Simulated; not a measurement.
YN under load (space group I4/mmm), r2SCAN, rigid bands. Condition of this run: uniaxial stress along [001] of -15 GPa (compression positive) (the target of the relaxation). Band gap 0.47 eV, N_c = 9.38e18 cm⁻³ and N_v = 2.65e19 cm⁻³ at 300 K, conductivity masses along z (a = (0.00, 2.40, 2.61) Å; b = (2.40, 0.00, 2.61) Å; c = (2.40, 2.40, 0.00) Å) of 0.191 mₑ (electrons) and 1.84 mₑ (holes). Take k_BT = 0.02585 eV.

Problem. What thermal injection velocity √(2k_BT/πm) limits a ballistic channel along the direction named?

Solution. 1.23e7 cm/s for electrons and 3.97e6 cm/s for holes, a ratio of √(m_h/m_e) = 3.10, for dilute carriers.

Problem. Find the intrinsic carrier density and the intrinsic Fermi level.

Solution. n_i = √(N_c N_v) exp(−E_g/2k_BT) = 1.58e19 × exp(−9.09) = 1.8e15 cm⁻³. The level lies (k_BT/2) ln(N_v/N_c) = 13 meV from mid-gap (positive towards the conduction band). Each 0.1 eV added to the gap lowers n_i by a factor of 6.9.

Problem. What built-in voltage has an abrupt junction with N_A = 1e17 and N_D = 1e18 cm⁻³, all dopants ionised?

Solution. V_bi = E_g/e − (k_BT/e) ln(N_c N_v/(N_A N_D)) = 0.47 − 0.02585 × 7.82 = 0.27 V, for the computed gap.

Rigid bands with the computed gap; masses take one relaxation time for all states. Spin-orbit coupling is left out; where it splits the top of the valence band, N_v and the p-type Seebeck coefficient come out somewhat high without it. Geometry: cell and atoms relaxed with PBEsol.
